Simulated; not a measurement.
# Effect of biaxial strain +1.00 %, plane normal [001], relaxed out of plane on InP

Base system: InP in the zinc blende structure (space group F-43m, No. 216; a = 5.878 Å). Axes: x, y, z lie along the cube axes.

It is then changed as follows: biaxial strain +1.00 %, plane normal [001], relaxed out of plane (Cartesian); in-plane vectors clamped, the third vector and the atoms free.

Method: Kohn–Sham DFT with the PBEsol functional, run with PAW and 420 eV plane waves, without spin-orbit coupling. Settings: 10×10×10 k-points, 0.05 eV Fermi–Dirac smearing.

The volume per atom goes up by 0.22 Å³ to 25.61 Å³ and the space group goes from F-43m (No. 216) to I-4m2 (No. 119). The energy rises by 1.4 meV/atom and the pressure (mean of the normal stresses, compression positive) goes from zero to -0.58 GPa. The band gap shrinks by 0.11 eV to 0.46 eV and the gap character remains direct at Γ. The electron mass changes from 0.046 mₑ (at Γ) to 0.038 mₑ out of plane, 0.044 mₑ in plane (at Γ) and the valence-band top at Γ (three highest levels, from the VBM) goes from 0.00, 0.00, 0.00 eV to 0.00, -0.10, -0.10 eV. The valley order (the lowest conduction-band minima on the path, energy above the VBM, named in the base's zone) goes from Γ 0.57 eV; L along ⟨111⟩ 1.38 eV; X along ⟨100⟩ 1.65 eV to Γ 0.46 eV; L along [1-1-1] 1.29 eV; X along [001] 1.53 eV; X along [100] 1.64 eV and the out-of-plane strain amounts to -1.12 %. The ratio −ε⊥/ε∥ is 1.12 and the mean in-plane stress (compression positive) amounts to -0.9 GPa.

Effective masses come from finite differences of ±0.01 Å⁻¹. No phonon test of stability was made. Labels are those of the standard path for the cell's own space group.
